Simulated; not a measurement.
Competing hops of interstitial Cu in beta Ga2O3, charge state +1

System: interstitial Cu in beta Ga2O3 (charge state +1). Calculation: PBE, PAW (plane waves to 420 eV).

Cell of 160 host sites held at the relaxed PBE lattice; the Γ point alone; Fermi-Dirac width 0.01 eV, spin-restricted; finite-size errors left in. Static, classical nuclei. The charge state is imposed; whether it is stable for some Fermi level was not computed. Sites that were not tried may lie lower.

Barriers: single points on a 2×2×2 k-point mesh shifted by half a step at the bands' geometries (they differ from the bands' own by up to 0.06 eV, and are uncertain by about as much).

```tsv
Route	Start site over the lowest site run (eV)	Hop (Å)	Forward barrier (eV)	Backward barrier (eV)	Neighbours at the start	Neighbours at the saddle	Saddle order	Forward, on the band's own sampling (eV)
Cu moves alone to another site	1.18	3.07	0.90	0.90	2 O at 1.82 Å	2 Ga at 2.21; O at 1.97, O at 1.98, O at 2.22, O at 2.22, O at 2.23, O at 2.24 Å	inconclusive, on a symmetry element	0.84
```

Paths come from climbing-image nudged elastic band runs.  A band can be held on a symmetry element, so unchecked saddle points there may be too high. A further band (a concerted move, in which Cu travels most, 3.20 Å) gave 1.73 eV forward on its own sampling, 1.73 eV above the lowest site run, but a shoulder points to a second hump between its images, so it is not taken as a result.
